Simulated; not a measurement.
A structure of SrTiO3/SrZrO3 cubic perovskite (001) superlattice Sr8Ti5Zr3O24 on SrZrO3, with like interfaces (SrZrO3 held in this type, which need not be the stable form; untilted and non-polar, as the cell's symmetry holds it, where a distortion can lie lower) off equilibrium:

```yaml
crystal:
  lattice:
    - [4.17207, 0.00000, 0.00000]
    - [0.00000, 4.17207, 0.00000]
    - [0.00000, 0.00000, 31.42060]
  atoms:
    - { symbol: Sr, position: [0.00000, 0.00000, 0.06017] }
    - { symbol: O, position: [0.50000, 0.50000, 0.06017] }
    - { symbol: Ti, position: [0.50000, 0.50000, 0.12033] }
    - { symbol: O, position: [0.50000, 0.00000, 0.12033] }
    - { symbol: O, position: [0.00000, 0.50000, 0.12033] }
    - { symbol: Sr, position: [0.00000, 0.00000, 0.18050] }
    - { symbol: O, position: [0.50000, 0.50000, 0.18050] }
    - { symbol: Ti, position: [0.50000, 0.50000, 0.24066] }
    - { symbol: O, position: [0.50000, 0.00000, 0.24066] }
    - { symbol: O, position: [0.00000, 0.50000, 0.24066] }
    - { symbol: Sr, position: [0.00000, 0.00000, 0.30083] }
    - { symbol: O, position: [0.50000, 0.50000, 0.30083] }
    - { symbol: Ti, position: [0.50000, 0.50000, 0.36099] }
    - { symbol: O, position: [0.50000, 0.00000, 0.36099] }
    - { symbol: O, position: [0.00000, 0.50000, 0.36099] }
    - { symbol: Sr, position: [0.00000, 0.00000, 0.42116] }
    - { symbol: O, position: [0.50000, 0.50000, 0.42116] }
    - { symbol: Ti, position: [0.50000, 0.50000, 0.48132] }
    - { symbol: O, position: [0.50000, 0.00000, 0.48132] }
    - { symbol: O, position: [0.00000, 0.50000, 0.48132] }
    - { symbol: Sr, position: [0.00000, 0.00000, 0.54149] }
    - { symbol: O, position: [0.50000, 0.50000, 0.54149] }
    - { symbol: Zr, position: [0.50000, 0.50000, 0.60788] }
    - { symbol: O, position: [0.50000, 0.00000, 0.60788] }
    - { symbol: O, position: [0.00000, 0.50000, 0.60788] }
    - { symbol: Sr, position: [0.00000, 0.00000, 0.67427] }
    - { symbol: O, position: [0.50000, 0.50000, 0.67427] }
    - { symbol: Zr, position: [0.50000, 0.50000, 0.74066] }
    - { symbol: O, position: [0.50000, 0.00000, 0.74066] }
    - { symbol: O, position: [0.00000, 0.50000, 0.74066] }
    - { symbol: Sr, position: [0.00000, 0.00000, 0.80705] }
    - { symbol: O, position: [0.50000, 0.50000, 0.80705] }
    - { symbol: Zr, position: [0.50000, 0.50000, 0.87344] }
    - { symbol: O, position: [0.50000, 0.00000, 0.87344] }
    - { symbol: O, position: [0.00000, 0.50000, 0.87344] }
    - { symbol: Sr, position: [0.00000, 0.00000, 0.93983] }
    - { symbol: O, position: [0.50000, 0.50000, 0.93983] }
    - { symbol: Ti, position: [0.50000, 0.50000, 0.00000] }
    - { symbol: O, position: [0.50000, 0.00000, 0.00000] }
    - { symbol: O, position: [0.00000, 0.50000, 0.00000] }
```

Level of theory: PBE (plane waves to 420 eV, PAW). Spin–orbit coupling is left out; the runs are not spin-polarised. Its k-point mesh 6×6×1, Fermi–Dirac width 0.01 eV.

### Question
What forces act on the atoms (eV/Å, in the order given), and what is the pressure?

### Answer
```tsv
atom	Fx	Fy	Fz
Sr1	0.000	0.000	0.028
O2	0.000	0.000	0.043
Ti3	0.000	0.000	-0.002
O4	0.000	0.000	-0.002
O5	0.000	0.000	-0.002
Sr6	0.000	0.000	0.002
O7	0.000	0.000	0.004
Ti8	0.000	0.000	0.000
O9	0.000	0.000	0.000
O10	0.000	0.000	0.000
Sr11	0.000	0.000	-0.002
O12	0.000	0.000	-0.004
Ti13	0.000	0.000	0.002
O14	0.000	0.000	0.002
O15	0.000	0.000	0.002
Sr16	0.000	0.000	-0.028
O17	0.000	0.000	-0.043
Ti18	0.000	0.000	0.259
O19	0.000	0.000	0.031
O20	0.000	0.000	0.031
Sr21	0.000	0.000	-0.202
O22	0.000	0.000	0.156
Zr23	0.000	0.000	0.198
O24	0.000	0.000	0.020
O25	0.000	0.000	0.020
Sr26	0.000	0.000	-0.022
O27	0.000	0.000	-0.039
Zr28	0.000	0.000	0.000
O29	0.000	0.000	0.000
O30	0.000	0.000	0.000
Sr31	0.000	0.000	0.022
O32	0.000	0.000	0.039
Zr33	0.000	0.000	-0.198
O34	0.000	0.000	-0.020
O35	0.000	0.000	-0.020
Sr36	0.000	0.000	0.202
O37	0.000	0.000	-0.156
Ti38	0.000	0.000	-0.259
O39	0.000	0.000	-0.031
O40	0.000	0.000	-0.031
```

Pressure: -5.31 GPa.
